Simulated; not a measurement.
Pressure series in CaNi5

The reference is CaNi5 (space group P6/mmm, No. 191; a = 4.8463 Å, c = 3.8772 Å; ferromagnetic; a cell from a computed database, its experimental status unchecked).

Cell and atoms are relaxed at each pressure.

The values are results of PBEsol (PAW, spin-orbit coupling left out), not measurements.

Two rows of this table had their results exchanged by mistake.

```json
[
 {"pressure": "pressure 0.3 GPa", "volume per atom (Å³)": "13.12", "shortest distance (Å)": "2.389", "band gap": "zero"},
 {"pressure": "pressure 0.7 GPa", "volume per atom (Å³)": "13.08", "shortest distance (Å)": "2.387", "band gap": "zero"},
 {"pressure": "pressure 1.5 GPa", "volume per atom (Å³)": "12.49", "shortest distance (Å)": "2.354", "band gap": "zero"},
 {"pressure": "pressure 3 GPa", "volume per atom (Å³)": "12.88", "shortest distance (Å)": "2.376", "band gap": "zero"},
 {"pressure": "pressure 5 GPa", "volume per atom (Å³)": "12.71", "shortest distance (Å)": "2.367", "band gap": "zero"},
 {"pressure": "pressure 7.5 GPa", "volume per atom (Å³)": "13.01", "shortest distance (Å)": "2.384", "band gap": "zero"}
]
```

**Question.** Which two?

**Answer.** The rows for pressure 1.5 GPa and pressure 7.5 GPa: the volume has to fall steadily with pressure, so 13.01 Å³ belongs to pressure 1.5 GPa and 12.49 Å³ to pressure 7.5 GPa.

Other magnetic orders, which the real material may have, were not ruled out. Load acts through the strain it causes; cell and atoms are relaxed under it. Stability against distortions was not tested. Competing high-pressure phases were not computed. Starting moments died away, wholly or in part, for pressure 7.5 GPa; another magnetic solution may exist.
